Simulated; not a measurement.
OH on the 1x1 (111) surface of fcc Au (the real clean face reconstructs), one in a 2x2 cell, energies for each (29.9 Å²). Energies are against H2O(g) − ½ H2(g), without zero-point or thermal terms; each row is named by its start. No converged result for: 1 more start.

The numbers are results of PBE (plane waves to 420 eV, PAW), not measurements.

Slab: 18 atoms, 7.2 Å thick at the start under the adsorbate (thin: gaps and levels are the slab's own); k 6x6x1, smearing 0.1 eV, dipole-corrected; 8 atoms held, the rest relaxed; each run with such symmetry as its start has; spin-polarised, no spin-orbit, no U, no dispersion correction.

A negative adsorption energy means that the adsorbate is more stable on the surface than in its reference. Starts that drift may end in the same place. Heights count from the host atoms within 0.3 Å of the top one.

```
starting site                           E_ads (eV)  height (Å)  nearest host atom (Å)  bonded to  Δ work function (eV)  lateral drift (Å)  moment (μB)
--------------------------------------  ----------  ----------  ---------------------  ---------  --------------------  -----------------  -----------
top Au                                           …        2.15                Au 2.08         Au                  0.74                0.3          0.0
hollow Au-Au-Au over Au at depth 2.4 Å        1.28        1.78                Au 2.28       2 Au                  0.14                0.6          0.0
hollow Au-Au-Au over Au at depth 4.8 Å        1.28        1.78                Au 2.28       2 Au                  0.09                0.9          0.0
```

Q: Fill in the missing entries.

A: 
- top Au, E_ads (eV): 1.43
